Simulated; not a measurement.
**Mg2OsH6: response to strain**

The parent structure is Mg₂OsH₆ (space group Fm-3m, No. 225; a = 6.680 Å; a cell from a computed database, its experimental status unchecked). Axes: x, y, z lie along the cube axes.

Strains are applied to the cell and any free atomic positions relax; under biaxial strain the out-of-plane vector relaxes too.

Levels (PAW, earlier PAW set): PBE (420 eV, without spin-orbit coupling); r2SCAN (500 eV, no spin-orbit coupling).

The base cell above is that of PBE; each level relaxes its own structures.

Notes on the quantities. energy relative to the base: free energy F.

```json
[
 {"case": "biaxial strain −4.09 %, plane normal [001], relaxed out of plane", "energy relative to the base, PBE": "+16 meV/atom", "energy relative to the base, r2SCAN": "…"},
 {"case": "biaxial strain −2.58 %, plane normal [001], relaxed out of plane", "energy relative to the base, PBE": "+6.2 meV/atom", "energy relative to the base, r2SCAN": "+6.6 meV/atom"},
 {"case": "isotropic strain +2.90 %", "energy relative to the base, PBE": "+14 meV/atom", "energy relative to the base, r2SCAN": "…"},
 {"case": "uniaxial strain ε_zz = −5.11 %", "energy relative to the base, PBE": "+11 meV/atom", "energy relative to the base, r2SCAN": "+12 meV/atom"},
 {"case": "uniaxial strain ε_zz = +0.40 %", "energy relative to the base, PBE": "+0.1 meV/atom", "energy relative to the base, r2SCAN": "…"},
 {"case": "uniaxial strain ε_zz = +0.82 %", "energy relative to the base, PBE": "+0.3 meV/atom", "energy relative to the base, r2SCAN": "+0.3 meV/atom"},
 {"case": "strain tensor (xx, yy, zz, yz, xz, xy) = (+0.33, +1.44, +0.57, −2.76, +1.58, +0.52) %", "energy relative to the base, PBE": "+6.6 meV/atom", "energy relative to the base, r2SCAN": "+6.4 meV/atom"},
 {"case": "tensor shear ε_xy = −0.62 %", "energy relative to the base, PBE": "+0.2 meV/atom", "energy relative to the base, r2SCAN": "…"}
]
```

Problem. Complete the table.

Solution. 
- biaxial strain −4.09 %, plane normal [001], relaxed out of plane, energy relative to the base, r2SCAN: +17 meV/atom
- isotropic strain +2.90 %, energy relative to the base, r2SCAN: +15 meV/atom
- uniaxial strain ε_zz = +0.40 %, energy relative to the base, r2SCAN: +0.1 meV/atom
- tensor shear ε_xy = −0.62 %, energy relative to the base, r2SCAN: +0.2 meV/atom

The two levels differ by at most about 1.1 meV/atom. Near ties aside, they put the cases in the same order.

Whether these cells are dynamically stable was not tested.
